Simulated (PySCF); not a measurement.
PySCF 2.14.0, CAM-B3LYP/def2-svp: Cr(NH)2(Cl)(OMe) (C[O][Cr](=[NH])(=[NH])[Cl]), 11 atoms. The geometry is a generated start, not checked to be a minimum at this level.

```
Quantity                                   Value
-------------------  ---------------------------
task                         energy and gradient
method                                 cam-b3lyp
basis                                   def2-svp
two-electron scheme  exact four-centre integrals
mf.init_guess                    minao (default)
mf.DIIS                          CDIIS (default)
mf.diis_space                        8 (default)
mf.grids.level                       3 (default)
basis functions                              130
grid points                               144832
```

```xyz
11

Cr    -0.9380     0.1500    -0.3513
N     -1.6200    -1.3392    -0.3803
H     -1.9903    -2.2595    -0.5721
N     -0.8006     0.7808    -1.8555
H     -0.6969     1.0106    -2.8350
Cl    -2.3625     1.3633     0.5871
O      0.4908     0.1957     0.5268
C      1.7257     0.0543     1.0993
H      1.9836    -1.0126     1.1707
H      2.4895     0.5753     0.5017
H      1.7187     0.4814     2.1086
```
Charge 0, spin multiplicity 1.

The reference run uses exact four-centre integrals. Single runs; times are not shown.

Settings tried, all else as in the reference:
- mol.max_memory = 200 MB, mf.direct_scf_tol = 1e-09
- mol.max_memory = 200 MB, mf.direct_scf_tol = 1e-08, mf.conv_tol = 1e-06 Hartree
- mol.max_memory = 200 MB, mf.direct_scf_tol = 1e-10
- mol.max_memory = 200 MB, mf.direct_scf_tol = 1e-07, mf.conv_tol = 1e-06 Hartree

Which settings reproduce the reference to 1.0 meV/atom in energy, 10 meV/Å in forces (largest component)?

Within it: mol.max_memory = 200 MB, mf.direct_scf_tol = 1e-10; mol.max_memory = 200 MB, mf.direct_scf_tol = 1e-09; mol.max_memory = 200 MB, mf.direct_scf_tol = 1e-07, mf.conv_tol = 1e-06 Hartree; mol.max_memory = 200 MB, mf.direct_scf_tol = 1e-08, mf.conv_tol = 1e-06 Hartree. No setting lies outside.

```csv
setting,energy against the reference,difference in forces (largest component)
"mol.max_memory = 200 MB, mf.direct_scf_tol = 1e-10",under 0.001 meV/atom,under 0.001 meV/Å
"mol.max_memory = 200 MB, mf.direct_scf_tol = 1e-09",under 0.001 meV/atom,0.13 meV/Å
"mol.max_memory = 200 MB, mf.direct_scf_tol = 1e-07, mf.conv_tol = 1e-06 Hartree",+0.0014 meV/atom,1.4 meV/Å
"mol.max_memory = 200 MB, mf.direct_scf_tol = 1e-08, mf.conv_tol = 1e-06 Hartree",under 0.001 meV/atom,6.0 meV/Å
```

Total energies are compared; such shifts often cancel in part in energy differences. The small max_memory forces a direct SCF, where direct_scf_tol acts; the reference holds its integrals in memory. No test of the SCF solution's stability was run. Also tried and not ranked: mol.max_memory = 200 MB, mf.direct_scf_tol = 1e-08 (ended without SCF convergence in 50 cycles); mol.max_memory = 200 MB, mf.direct_scf_tol = 1e-11 (same energy as a listed run); mol.max_memory = 200 MB, mf.direct_scf_tol = 1e-12 (same energy as a listed run); mol.max_memory = 200 MB (same energy as a listed run); mol.max_memory = 200 MB, mf.direct_scf_tol = 1e-06, mf.conv_tol = 1e-06 Hartree (ended without SCF convergence in 50 cycles). The tolerance is a choice made for this comparison.
